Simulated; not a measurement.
# β-phase InSe (model structure)

All values below come from PBE-D3(BJ) (PAW).

Cell: relaxed at this level.

```json
{
 "interlayer_binding_energy": "18.7 meV/Å²",
 "layer_repeat_distance": "8.384 Å",
 "gap_between_the_layers": "3.016 Å"
}
```

Note: the relaxation could raise the start's symmetry but not lower it, so the cell can be a saddle point.

Spin–orbit coupling is not included.

Static lattice: no zero-point or thermal effects.

It cost around 6 core-minutes (rough) of CPU time.

A model structure was made by putting elements into a prototype or built by hand; it is no filed structure, need not be a known phase, and can be a saddle point held by its symmetry.
